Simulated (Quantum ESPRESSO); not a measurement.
## Convergence series on MgSe₂ (Pa-3, 12 atoms in the cell)

```
MgSe2
1.0
    6.46000     0.00000     0.00000
    0.00000     6.46000     0.00000
    0.00000     0.00000     6.46000
Mg Se
4 8
Direct
  0.50000   0.50000   0.00000
  0.00000   0.50000   0.50000
  0.00000   0.00000   0.00000
  0.50000   0.00000   0.50000
  0.10620   0.89380   0.39380
  0.89380   0.10620   0.60620
  0.39380   0.10620   0.89380
  0.60620   0.89380   0.10620
  0.60620   0.60620   0.60620
  0.39380   0.39380   0.39380
  0.89380   0.39380   0.10620
  0.10620   0.60620   0.89380
```

Method: LDA (PZ), GBRV 1.5 ultrasoft (LDA) pseudopotentials (plane waves; Quantum ESPRESSO).

The starting cell comes from a database of computed structures (which also holds hypothetical and non-ambient phases and stackings), without a prior relaxation at this level. The gap on the mesh depends on which k-points the mesh holds, so it doesn't fall steadily with denser meshes and can lie above the true gap at this level.

Held fixed: ecutwfc = 40 Ry; ecutrho = 200 Ry; occupations = smearing; smearing = gaussian; degauss = 0.00147 Ry; potentials = {Mg: mg_lda_v1.4.uspp.F.UPF, Se: se_lda_v1.uspp.F.UPF}; conv_thr = 1e-11 Ry; mixing_beta = 0.7.

ΔF is the free energy per atom less that of the last row (automatic 13 13 13 0 0 0).

```json
[
 {"K_POINTS": "automatic 1 1 1 0 0 0", "ΔF (meV/atom)": "-218.7", "pressure (GPa)": "-5.73", "largest force (eV/Å)": "0.015", "gap on the mesh (eV)": "–", "k-points": "1", "plane waves": "7809"},
 {"K_POINTS": "automatic 2 2 2 0 0 0", "ΔF (meV/atom)": "8.6", "pressure (GPa)": "-2.38", "largest force (eV/Å)": "0.064", "gap on the mesh (eV)": "1.783", "k-points": "4", "plane waves": "7809"},
 {"K_POINTS": "automatic 4 4 4 0 0 0", "ΔF (meV/atom)": "-0.06", "pressure (GPa)": "-2.54", "largest force (eV/Å)": "0.077", "gap on the mesh (eV)": "1.573", "k-points": "11", "plane waves": "7812"},
 {"K_POINTS": "automatic 5 5 5 0 0 0", "ΔF (meV/atom)": "0.00", "pressure (GPa)": "-2.54", "largest force (eV/Å)": "0.077", "gap on the mesh (eV)": "1.605", "k-points": "11", "plane waves": "7809"},
 {"K_POINTS": "automatic 6 6 6 0 0 0", "ΔF (meV/atom)": "0.00", "pressure (GPa)": "-2.54", "largest force (eV/Å)": "0.077", "gap on the mesh (eV)": "1.659", "k-points": "24", "plane waves": "7809"},
 {"K_POINTS": "automatic 7 7 7 0 0 0", "ΔF (meV/atom)": "0.00", "pressure (GPa)": "-2.54", "largest force (eV/Å)": "0.077", "gap on the mesh (eV)": "1.620", "k-points": "24", "plane waves": "7809"},
 {"K_POINTS": "automatic 8 8 8 0 0 0", "ΔF (meV/atom)": "0.00", "pressure (GPa)": "-2.54", "largest force (eV/Å)": "0.077", "gap on the mesh (eV)": "1.572", "k-points": "45", "plane waves": "7812"},
 {"K_POINTS": "automatic 10 10 10 0 0 0", "ΔF (meV/atom)": "0.00", "pressure (GPa)": "-2.54", "largest force (eV/Å)": "0.077", "gap on the mesh (eV)": "1.603", "k-points": "76", "plane waves": "7811"},
 {"K_POINTS": "automatic 13 13 13 0 0 0", "ΔF (meV/atom)": "0.00", "pressure (GPa)": "-2.54", "largest force (eV/Å)": "0.077", "gap on the mesh (eV)": "1.571", "k-points": "119", "plane waves": "7809"}
]
```

Largest force within 0.02 eV/Å of the last row: from K_POINTS = automatic 2 2 2 0 0 0 on; the one before it is off by 0.062 eV/Å. The value it settles on is 0.077 eV/Å at this level of theory and with the other settings as held.

Pressure within 0.2 GPa of the last row: from K_POINTS = automatic 2 2 2 0 0 0 on; the one before it is off by 3.2 GPa. The value it settles on is -2.5 GPa at this level of theory and with the other settings as held.

Gaps are taken between levels on the mesh.
